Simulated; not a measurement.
Subject: the energy of the reaction as written. Reaction: 2 Sn (white tin) + O2 (gas) → cell A. A negative value means that the right-hand side lies lower.

Cell A: a layer of SnO (P4/nmm), 4 atoms, square cell of 3.84 Å (14.7 Å²), symmetry P4/nmm within 0.02 Å, 2.4 Å thick under 16 Å of vacuum, in-plane vectors held at the crystal's; planes from bottom to top: Sn | O2 | Sn; all atoms within 0.5 Å of the crystal's sites, in a cell too small to show a reconstruction; spin state with PBE: run without spin, k-point mesh 8×8×1.
```xyz
4
Lattice="3.8359 0.0000 0.0000 0.0000 3.8359 0.0000 0.0000 0.0000 18.2399" Properties=species:S:1:pos:R:3 pbc="T T T"
Sn     0.0000     1.9180    10.2964
Sn     1.9180     0.0000     7.9435
O      1.9180     1.9180     9.1200
O      0.0000     0.0000     9.1200
```

Reference: Sn (white tin, I4₁/amd), 2 atoms in the cell, k-point mesh 22×22×22 on the run's own vectors. Conventional cell: a = b = 5.863 Å, c = 3.168 Å, α = β = γ = 90.00°.

Reference: an isolated O2 molecule (triplet) in a box of 11 × 11 × 13 Å.

Computed with an electronic-structure code (plane waves, PAW), its PAW set soft_1, cutoff 420 eV, 500 eV for r2SCAN. The structures are at rest with PBE+D3(BJ), within the held lattices; other levels are single points on them. HSE06 runs on coarser k-point meshes, mended by the PBE difference between the two meshes. Some cells are metallic or hold partly filled levels, where a hybrid on a coarse mesh is less sure. Neutral cells; Fermi-Dirac smearing of at most 0.10 eV in the solids, energies taken to zero width. The lattices are those relaxed with PBE+D3(BJ), so at other levels the solids can be strained, which adds to the spread. A dispersion term (D3(BJ), or D4 for r2SCAN) was computed beside these levels and is taken off wherever the name lacks it. Space groups of crystals are read within 0.01 Å. Nuclei at rest; no vibrational terms. Spin-orbit coupling is left out.

Q: Predict the value from r2SCAN+D4.

A: -5.39 eV, for 2 Sn (white tin) + O2 (gas) → cell A.

Q: How does the value move with the functional?

A: 
| Level | value (eV) | less r2SCAN+D4 |
|---|---|---|
| PBE | -5.01 | 0.38 |
| PBE+D3(BJ) | -4.77 | 0.62 |
| r2SCAN | -5.46 | -0.07 |
| HSE06 | -4.91 | 0.48 |

The levels shown span 0.69 eV, from r2SCAN (-5.46) to PBE+D3(BJ) (-4.77).

The program is a quantum-chemistry and plane-wave code.
